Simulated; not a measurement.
HgTe, element substitutions

Take HgTe in the zinc blende structure (space group F-43m, No. 216; a = 6.573 Å) as the base.

Each row replaces one element on all its sites; cell and atoms are relaxed.

Level of theory: plane-wave PAW DFT at the r2SCAN level (unnamed code 500 eV), without spin-orbit coupling.

Candidates:
(a) Hg → Pd
(b) Hg → Au
(c) Te → H
(d) Te → Sb

Base values:

The volume per atom comes out as 35.49 Å³.

Order them by volume per atom, highest first.

(d) Te → Sb (33.51 Å³), (b) Hg → Au (29.93 Å³), (a) Hg → Pd (26.96 Å³), (c) Te → H (15.25 Å³)

No symmetry-breaking start was tried, so stability is untested. As relaxed here, PdTe, AuTe, HgH and HgSb are hypothetical phases, not in the database extracts checked. The final runs are not spin-polarised. An odd electron count without spin: AuTe, HgH and HgSb.
